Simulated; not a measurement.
Adsorption energy and surface dipole of H on the 1x1 (111) surface of fcc Rh, one in a 1x1 cell, started at the site 'hollow Rh-Rh-Rh over Rh at depth 2.2 Å', worked from the runs' numbers; total energies count from the potentials' own zero.

These are PBE (plane waves to 420 eV, PAW) values and carry that method's errors.

Model: slab of 4 Rh layers (5 atoms with the H), 6.5 Å thick at the start under the adsorbate (thin: gaps and levels are the slab's own), 12x12x1 mesh, Fermi-Dirac 0.1 eV, dipole correction, 2 atoms held, the rest relaxed; symmetry of the start imposed; no spin, no spin-orbit, no U, no dispersion correction. At the end it is bonded to 3 Rh. In PBE it is, or lies within 0.03 eV of, the lowest of the starts that converged.

```csv
quantity,value
slab with the adsorbate,-25626.293 eV
"clean slab, same cell and mesh",-25609.923 eV
"reference, ½ H2(g)",-15.872 eV
area of the cell,6.35 Å²
change of the step from the bottom to the top vacuum level,0.074 eV
```

Q: What is the adsorption energy against this reference?

A: E(slab + adsorbate) − E(slab) − E(reference) = -0.50 eV, so in this state the adsorbate is more stable than in the reference, at a coverage of 15.74 a nm².
